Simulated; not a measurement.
## CsI under a change: 2 layers

The reference is CsI in the CsCl type structure (space group Pm-3m, No. 221; a = 4.6669 Å). Axes: x, y, z lie along the cube axes.

It is then changed as follows: a free-standing slab of 2 layers (4 atoms, 2 a layer) is cut normal to [110], with 15 Å of vacuum and the in-plane cell held at bulk.

Calculations: PBE (PAW, scalar-relativistic without spin-orbit coupling). Settings: 7×5×1 k-points, 0.05 eV Fermi–Dirac smearing, for the changed cell.

- Layer's space group (with vacuum): Pmma (No. 51)
- Shortest interatomic distance: 3.927 Å (base 4.042 Å)
- Band gap: 3.44 eV (base 3.69 eV)
- Gap character: direct at Γ
- Valence-band top at Γ (three highest levels, from the VBM): 0.00, -0.03, -0.36 eV
- Excess energy per area of both faces (slab less bulk energy over the cell's area: twice a surface energy): 0.20 J/m²
- Thickness between the outermost nuclei: 3.29 Å

Cost of the whole job for the changed cell (relaxation, final SCF and bands): about 50 core-seconds (a rough figure).

Slab and bulk use different k-meshes, which limits the precision of the excess energy. With I present, leaving out spin-orbit coupling can change the band edges. Whether these cells are dynamically stable was not tested. k-point labels follow each cell's own Brillouin zone.
